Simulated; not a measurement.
zinc blende CdS, (001) cell, strained to CdS -1.0% (CdS held in this type, which need not be the stable form; held in plane at the lattice of CdS strained by -1 %): strain -1.00 and -1.00 % in plane, +1.43 % along the normal after relaxing.

```
CELL_PARAMETERS angstrom
      4.14831     0.00000     0.00000
      0.00000     4.14831     0.00000
      0.00000     0.00000     6.01020
ATOMIC_POSITIONS crystal
  Cd 0.00000 0.00000 0.00000
  S  0.50000 0.00000 0.25000
  Cd 0.50000 0.50000 0.50000
  S  0.00000 0.50000 0.75000
```

Levels used, each named beside its values: PBE (plane waves to 420 eV, PAW); r2SCAN (plane waves to 500 eV, PAW); PBE with spin-orbit coupling (plane waves to 420 eV, PAW); HSE06 (plane waves to 420 eV, PAW); HSE06 with spin-orbit coupling (plane waves to 420 eV, PAW). Geometries and values that name no level are of the first. Values not marked SOC have no spin–orbit coupling; PBE gaps are too small against experiment. Its k-point mesh 8×8×5, Fermi–Dirac width 0.01 eV. HSE06 ran on meshes of its own (5×5×4, 4×4×3); its edges and gaps are taken over the mesh and over extra points off it, mostly where PBE has its edges.

All levels ran on one geometry.

```csv
level,mesh,gap (eV),valence edge over the mean potential (eV),conduction edge (eV)
PBE,8×8×5,1.03,0.98,2.01
r2SCAN,8×8×5,1.47,0.71,2.18
HSE06,5×5×4,2.04,0.33,2.37
PBE+SOC,8×8×5,1.01,0.99,2.00
HSE06+SOC,4×4×3,2.02,0.36,2.37
```
